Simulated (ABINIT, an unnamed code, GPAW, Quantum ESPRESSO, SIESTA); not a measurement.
# Code comparison for Ca (Fm-3m, 1 atom in the cell)

Self-consistent single point.

```yaml
crystal:
  lattice:
    - [0.00000, 2.85282, 2.85282]
    - [2.85282, 0.00000, 2.85282]
    - [2.85282, 2.85282, 0.00000]
  atoms:
    - { symbol: Ca, position: [0.00000, 0.00000, 0.00000] }
```

Shared settings, as the unnamed code writes them: kpoints.mp_grid.grid = 4 4 4; scf.occupations.method = gaussian; scf.occupations.width = 0.272 eV. Potentials and cutoffs stand in the table.

| code | model | pressure (GPa) | cutoff |
|---|---|---|---|
| SIESTA | GGA PBE, numerical atomic orbitals TZP, PseudoDojo PBE standard norm-conserving potentials (rewritten from UPF to PSML) | 1.47 | grid 400 Ry |
| ABINIT | PBE, PAW (JTH v2.0 PBE PAW) | -1.44 | 40 Ry |
| Quantum ESPRESSO | PBE, GBRV 1.5 ultrasoft (PBE) pseudopotentials | -1.38 | 40 Ry |
| unnamed code | PBE, default PAW files | -1.38 | 420 eV |
| GPAW | PBE, GPAW PAW datasets PBE (gpaw-data 1.0.1) | -1.35 | 600 eV |

The spread over the programs that give each value: pressure within 2.91 GPa.

SIESTA uses small atom-centred bases, whose incompleteness enters pressures, forces and empty levels differently from a plane-wave cutoff. Its TZP basis for Ca holds only s and p functions here, with no 3d orbitals, so its pressure is not converged in the basis. The unnamed code's pressure is given at a fixed set of plane waves, as the other plane-wave codes print theirs. In the pressure, SIESTA (by 2.85) lies more than 1 GPa from the median of the plane-wave programs.

On the base mesh (10 10 10) the same programs gave: the unnamed code pressure -1.42 GPa; Quantum ESPRESSO pressure -1.43 GPa; ABINIT pressure -1.48 GPa; GPAW pressure -1.39 GPa; SIESTA pressure 1.75 GPa.

The starting cell comes from a database of computed structures (which also holds hypothetical and non-ambient phases and stackings), without a prior relaxation at this level. Its lattice was rescaled by a random factor within 2.5 % of one.

Left out of this page: CP2K (on another mesh); Elk and FLEUR (not drawn, or without a comparable value).

Keys are those of the unnamed code.
